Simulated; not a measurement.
Consider BaTiO₃ (space group P4mm, No. 99).

```
CELL_PARAMETERS angstrom
      3.95547     0.00000     0.00000
      0.00000     3.95547     0.00000
      0.00000     0.00000     4.04610
ATOMIC_POSITIONS crystal
  Ti 0.50000 0.50000 0.44711
  Ba 0.00000 0.00000 0.93192
  O  0.50000 0.50000 0.90181
  O  0.50000 0.00000 0.41258
  O  0.00000 0.50000 0.41258
```

Cartesian axes are those of the cell as printed.

Computed with PBEsol/PAW, no spin-orbit coupling, earlier PAW set.

Base values:

- Band gap = 1.85 eV
- Volume per atom = 12.66 Å³

It is then changed as follows: uniaxial stress, 8 GPa compression along z; all other stress components relax to zero.

Task: What happens to the band gap and volume per atom?

Result: The band gap decreases by 0.09 eV to 1.76 eV; the volume per atom drops by 0.30 Å³ to 12.36 Å³.

Load acts through the strain it causes; cell and atoms are relaxed under it. Under this load the polar displacements along z vanish and the cell becomes nonpolar P4/mmm with c shorter than a, so the changes include the loss of the ferroelectric distortion. Polar displacements in the plane, which such a load favours, were not tried, so this nonpolar state need not be the stable one. All final runs are without spin polarisation.
